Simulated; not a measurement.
Abridged output:

```
Relaxation: its limit of steps is 50 (relax.max_steps)
Pseudopotential: Ti, paw, valence charge 12
Pseudopotential: B, paw, valence charge 3
Crystal: 3 atoms, lattice volume = 24.902 Å³
Basis set: ecut = 420 eV, 471 PW (Γ), exchange–correlation on 40×48×48 points (8 copies of the dense FFT grid, shifted against one another)
Bands: 13, of which v1, the nominal top of the filled ones, is band 9 counted from 1 (8 counted from 0)
Symmetry: 8 space group operations
k-points: 1330 of 8712
Functional: x = pbe(κ = 0.804, μ = 0.2195149727645171), c = pbe(β = 0.06672455060314922)
SCF iter   1: F=—  HF=-2814.650488 eV  |F-HF|=—  |Δ(HF+E_count)|=         —  Δρ=2.84e-3  dr2=1.58e-3  ethr=1.77e-3  ⟨swp⟩=4.4  Hψ=84844  notcnv=0
SCF iter   2: F=—  HF=-2814.649921 eV  |F-HF|=—  |Δ(HF+E_count)|=   5.67e-4  Δρ=1.52e-3  dr2=4.82e-4  ethr=8.77e-6  ⟨swp⟩=1.4  Hψ=30241  notcnv=0
SCF 1 converged in 6 iterations: F = -2814.649820 eV  dr2 = 6.13e-11
relax step   1: F+E_penalty+E_count = -2814.64982048 eV  Δ(F+E_penalty+E_count) = +0.000e0 eV  max|allowed force component| = 1.232e-1 eV/Å  Δτ_max = 0.0000 Å  (6 SCF iters, accepted)
Crystal: 3 atoms, lattice volume = 24.902 Å³
SCF iter   1: F=—  HF=-2814.650131 eV  |F-HF|=—  |Δ(HF+E_count)|=         —  Δρ=4.09e-4  dr2=4.35e-5  ethr=2.38e-7  ⟨swp⟩=1.0  Hψ=66550  notcnv=0
SCF iter   2: F=—  HF=-2814.650111 eV  |F-HF|=—  |Δ(HF+E_count)|=   2.01e-5  Δρ=1.18e-4  dr2=2.67e-6  ethr=2.38e-7  ⟨swp⟩=2.0  Hψ=21699  notcnv=0
SCF 2 converged in 6 iterations: F = -2814.650108 eV  dr2 = 2.13e-13
relax step   2: F+E_penalty+E_count = -2814.65010832 eV  Δ(F+E_penalty+E_count) = -2.878e-4 eV  max|allowed force component| = 7.573e-2 eV/Å  Δτ_max = 0.0014 Å  (6 SCF iters, accepted)
Crystal: 3 atoms, lattice volume = 24.902 Å³
SCF iter   1: F=—  HF=-2814.650333 eV  |F-HF|=—  |Δ(HF+E_count)|=         —  Δρ=6.55e-4  dr2=1.12e-4  ethr=6.15e-6  ⟨swp⟩=2.0  Hψ=43337  notcnv=0
SCF iter   2: F=—  HF=-2814.650289 eV  |F-HF|=—  |Δ(HF+E_count)|=   4.40e-5  Δρ=1.89e-4  dr2=6.82e-6  ethr=6.20e-7  ⟨swp⟩=1.6  Hψ=29624  notcnv=0
SCF 3 converged in 6 iterations: F = -2814.650282 eV  dr2 = 1.94e-13
relax step   3: F+E_penalty+E_count = -2814.65028177 eV  Δ(F+E_penalty+E_count) = -1.735e-4 eV  max|allowed force component| = 7.209e-4 eV/Å  Δτ_max = 0.0023 Å  (6 SCF iters, accepted)
SCF converged after 6 iterations
Free energy (F): -2814.650282 eV
Internal energy: -2814.638400 eV  (E = F + TS)
E sigma→0 (E₀):  -2814.644341 eV
Entropy (-TS):   -0.011882 eV (-3.961 meV/atom)
Fermi energy:    15.680987 eV
--- Forces (eV/Å), atoms counted from 1 ---
  atom   1  Ti     0.00000000     0.00000000     0.00000000
  atom   2  B      0.00000000     0.00072095     0.00000000
  atom   3  B     -0.00000000    -0.00072095     0.00000000
--- Stress (GPa, compression-positive) ---
       21.277464       0.000000      -0.000000
        0.000000       2.282744      -0.000000
       -0.000000      -0.000000       3.458636
  P = ⅓ Tr σ = 9.0063 GPa (90.063 kbar)
--- Relaxed structure (3 steps of the walk, 3 accepted, 0 SCFs on fresh bases) ---
  atoms:
    - { symbol: Ti, position: [2.7523563724801597e-20, 5.504712744960307e-20, 0.0] }
    - { symbol: B, position: [0.6659519168117619, 0.3319038336235236, 0.5] }
    - { symbol: B, position: [0.3340480831882382, 0.6680961663764765, 0.5] }
```

### Question
What was computed, and what are the main results?

### Answer
TiB2, 3 atoms in the cell, with PBE, no spin-orbit coupling. The last SCF converged to F = -2814.650282 eV, or -938.2168 eV per atom, at a pressure of 9.01 GPa. The total energy compares only with runs of the same code, potentials and settings.

The cells carry an imposed strain or load. Whether these cells are dynamically stable was not tested. The final runs are not spin-polarised. The cell was made from TiB2 (space group P6/mmm, No. 191) by this change: uniaxial strain ε_xx = −3.00 %.

Keys are those of the program.
